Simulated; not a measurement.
# Worked example: self-consistent single point of the (110) slab of Zn (cut from a parent of space group no. 194; 10 atoms in the cell) in the unnamed code

Computed with PBE, PAW files (plane waves; the unnamed code).

Input:

Unnamed-code input:
```yaml
# Zn
crystal:
  lattice:
    - [4.828327, 0.000000, 0.000000]
    - [0.000000, 4.486545, 0.000000]
    - [0.000000, 0.000000, 21.228700]
  atoms:
    - { symbol: Zn, position_ang: [3.621245, 3.408895, 7.999993] }
    - { symbol: Zn, position_ang: [1.207082, 0.417863, 7.999993] }
    - { symbol: Zn, position_ang: [3.621245, 1.165622, 9.307108] }
    - { symbol: Zn, position_ang: [1.207082, 2.661136, 9.307108] }
    - { symbol: Zn, position_ang: [3.621245, 3.408895, 10.614308] }
    - { symbol: Zn, position_ang: [1.207082, 0.417863, 10.614308] }
    - { symbol: Zn, position_ang: [3.621245, 1.165622, 11.921507] }
    - { symbol: Zn, position_ang: [1.207082, 2.661136, 11.921507] }
    - { symbol: Zn, position_ang: [3.621245, 3.408895, 13.228707] }
    - { symbol: Zn, position_ang: [1.207082, 0.417863, 13.228707] }
kpoints:
  mp_grid: { grid: [5, 5, 1] }
hamiltonian:
  xc: pbe
  pseudopotentials: { paw: { folder: ./paw }, kind: paw }
scf:
  occupations: { method: cold, width: 0.1 }
output:
  forces: true
  eigenvalues: true
  stress: true
```

Output, abridged:

```
WARN the atoms were moved onto the symmetric positions of the space group found under crystal.symmetry.tolerance 1.0e-5 (fractional …
WARN basis.ecutwfc = 420 eV, the default
WARN dft: RAYON_NUM_THREADS=1 ignored (pool sized by the plan → 1); use --threads N
Pseudopotentials: kind: paw
Pseudopotential: Zn, paw, valence charge 12
Crystal: 10 atoms, lattice volume = 459.867 Å³
Basis set: ecut = 420 eV, 8913 PW (Γ), exchange–correlation on 72×60×288 points (8 copies of the dense FFT grid, shifted against one another)
Bands: 72, of which v1, the nominal top of the filled ones, is band 60 counted from 1 (59 counted from 0)
Symmetry: 8 space group operations
Space group: Pmma (ITA 51), of the structure as read, at distance tolerance 7.7e-5 Å
k-points: 9 of 25
Initial density: superposition of atomic densities (neutral atoms: chi_scale 0, normalization atom)
Initial wavefunctions: pseudopotential atomic-orbital guess
Eigensolver: davidson
Functional: x = pbe(κ = 0.804, μ = 0.2195149727645171), c = pbe(β = 0.06672455060314922)
iter 1 solved again at ethr=3.05e-3 eV; its pass at ethr=3.10e-3 eV (dr2=3.66e0 eV) is discarded
SCF iter   1: F=—  HF=-33188.564002 eV  |F-HF|=—  |Δ(HF+E_count)|=         —  Δρ=2.99e-2  dr2=3.68e0  ethr=3.05e-3  ⟨swp⟩=1.2  Hψ=5097  notcnv=0
all-band conjugate gradients solve this SCF's bands
preconditioner: auto → LDOS
SCF iter   2: F=—  HF=-33190.720391 eV  |F-HF|=—  |Δ(HF+E_count)|=    2.16e0  S|Δr|=    0.00e0  Δρ=5.71e-2  dr2=7.37e0  ethr=3.05e-3  ⟨swp⟩=3.7  Hψ=1984  notcnv=0  defer=6  recentre
SCF iter   3: F=—  HF=-33187.638984 eV  |F-HF|=—  |Δ(HF+E_count)|=    3.08e0  S|Δr|=    0.00e0  Δρ=7.17e-3  dr2=2.61e-1  ethr=3.05e-3  ⟨swp⟩=2.1  Hψ=1348  notcnv=0  defer=48
SCF iter   4: F=—  HF=-33187.556912 eV  |F-HF|=—  |Δ(HF+E_count)|=   8.21e-2  S|Δr|=    0.00e0  Δρ=2.54e-3  dr2=2.15e-2  ethr=2.17e-4  ⟨swp⟩=2.0  Hψ=1339  notcnv=0  defer=48
SCF iter   5: F=—  HF=-33187.560020 eV  |F-HF|=—  |Δ(HF+E_count)|=   3.11e-3  S|Δr|=    0.00e0  Δρ=1.41e-3  dr2=7.26e-3  ethr=1.79e-5  ⟨swp⟩=2.0  Hψ=1124  notcnv=0  defer=48
SCF iter   6: F=—  HF=-33187.558117 eV  |F-HF|=—  |Δ(HF+E_count)|=   1.90e-3  S|Δr|=    0.00e0  Δρ=5.09e-4  dr2=8.81e-4  ethr=6.05e-6  ⟨swp⟩=2.0  Hψ=1131  notcnv=0  defer=48
SCF iter   7: F=—  HF=-33187.558046 eV  |F-HF|=—  |Δ(HF+E_count)|=   7.17e-5  S|Δr|=    0.00e0  Δρ=9.94e-5  dr2=1.23e-4  ethr=7.34e-7  ⟨swp⟩=2.0  Hψ=1136  notcnv=0  defer=48
SCF iter   8: F=—  HF=-33187.558064 eV  |F-HF|=—  |Δ(HF+E_count)|=   1.85e-5  S|Δr|=    0.00e0  Δρ=4.75e-5  dr2=1.17e-5  ethr=1.03e-7  ⟨swp⟩=2.0  Hψ=1054  notcnv=0  defer=48
SCF iter   9: F=—  HF=-33187.558088 eV  |F-HF|=—  |Δ(HF+E_count)|=   2.39e-5  S|Δr|=    0.00e0  Δρ=1.57e-5  dr2=7.83e-7  ethr=9.77e-9  ⟨swp⟩=2.0  Hψ=1133  notcnv=0  defer=48
SCF iter  10: F=-33187.558089 eV  HF=-33187.558088 eV  |F-HF|=3.98e-7  |Δ(HF+E_count)|=   4.57e-7  S|Δr|=    0.00e0  Δρ=4.91e-6  dr2=7.85e-8  ethr=8.33e-11  ⟨swp⟩=13.9  Hψ=4336  notcnv=0
SCF 1 converged in 10 iterations: F = -33187.558089 eV  dr2 = 7.85e-8
SCF converged after 10 iterations
Stability not checked (fill_not_monotonic)
Free energy (F): -33187.558089 eV
Harris-Foulkes:  -33187.558088 eV  (|F-HF|=3.98e-7)
Internal energy: -33187.556732 eV  (E = F + TS)
E sigma→0 (E₀):  -33187.557637 eV
Entropy (-TS):   -0.001357 eV (-0.136 meV/atom)
Fermi energy:    0.738592 eV
Step filling:    the computed levels leave a gap of 0.0456 eV = 0.5 smearing widths
--- Per-component energies (eV) ---
  E_band       = -719.970178
  E_kinetic    = 1469.497993
  E_local      = -120088.330266  (includes V_loc(G=0)·N_el)
  E_nonlocal   = 8171.620662
  E_hartree    = 57201.787353
  E_xc         = -782.191656
  E_vxc        = -507.151527  (∫ρ·V_xc dr)
  E_paw        = -18958.408127  (= ΣΔE_a)
  E_vpaw       = -4169.195629  (= ΣTr[D̂ρ^β])
  E_aug_tail   = -0.002399  (compensation charges beyond the density's cutoff)
  E_ewald      = 39798.469708
  E_smearing   = -0.001357  (= −TS)
  E_closure    = 0.000000  (closes the sum)
  Σ components = -33187.558089   (vs F -33187.558089, Δ=0.00e0)
--- Forces (eV/Å), atoms counted from 1 ---
  atom   1  Zn     0.00000000     0.26437071    -0.18522625
  atom   2  Zn     0.00000000    -0.26437071    -0.18522625
  atom   3  Zn     0.00000000     0.21389832    -0.64477517
  atom   4  Zn     0.00000000    -0.21389832    -0.64477517
  atom   5  Zn     0.00000000     0.05166379     0.00000000
  atom   6  Zn     0.00000000    -0.05166379     0.00000000
  atom   7  Zn     0.00000000     0.21389832     0.64477517
  atom   8  Zn     0.00000000    -0.21389832     0.64477517
  atom   9  Zn     0.00000000     0.26437071     0.18522625
  atom  10  Zn     0.00000000    -0.26437071     0.18522625
  max |Σ_I F_I| component: 1.39e-16 eV/Å
--- Stress (GPa, compression-positive) ---
       -1.365822       0.000000       0.000000
        0.000000       0.666112       0.000000
        0.000000       0.000000       1.849011
  P = ⅓ Tr σ = 0.3831 GPa (3.831 kbar)
  The stress holds the Pulay correction. Without it, at fixed plane waves, as pw.x and ABINIT print it: P = 0.3390 GPa
--- Band table (eV; the first three rows and the last of 9) ---
  k-point 0: bands = ["-9.3175", "-7.6582", "-7.5366", "-7.4751", "-7.3664", "-7.3565", "-7.2039", "-7.1836", "-7.1465", "-7.1330", "-7.0363", "-6.9710", "-6.9545", "-6.9115", "-6.8896", "-6.8504", "-6.8316", "-6.8195", "-6.7421", "-6.7208", [...]
  k-point 1: bands = ["-9.0181", "-7.5846", "-7.5535", "-7.4371", "-7.3841", "-7.3638", "-7.3380", "-7.2533", "-7.1597", "-7.0980", "-7.0894", "-6.9591", "-6.8853", "-6.8539", "-6.8522", "-6.8279", "-6.8189", "-6.8069", "-6.7965", "-6.7629", [...]
  k-point 2: bands = ["-8.1963", "-7.5677", "-7.5321", "-7.5019", "-7.4173", "-7.3507", "-7.3161", "-7.2977", "-7.2150", "-7.1378", "-7.0886", "-7.0560", "-6.9055", "-6.8826", "-6.8526", "-6.8446", "-6.8237", "-6.7901", "-6.7897", "-6.7847", [...]
  k-point 8: bands = ["-7.6617", "-7.5698", "-7.5233", "-7.5165", "-7.3955", "-7.3498", "-7.3029", "-7.2445", "-7.2314", "-7.2240", "-7.1626", "-7.1257", "-6.9912", "-6.9775", "-6.9427", "-6.9083", "-6.8962", "-6.8672", "-6.8154", "-6.7736", [...]
```

The run converged in 10 iterations.

The starting cell comes from a database of computed structures (which also holds hypothetical and non-ambient phases and stackings), without a prior relaxation at this level. The slab is cut from that crystal, and its faces are unrelaxed. Its lattice was rescaled in the plane by a random factor within 2.5 % of one.
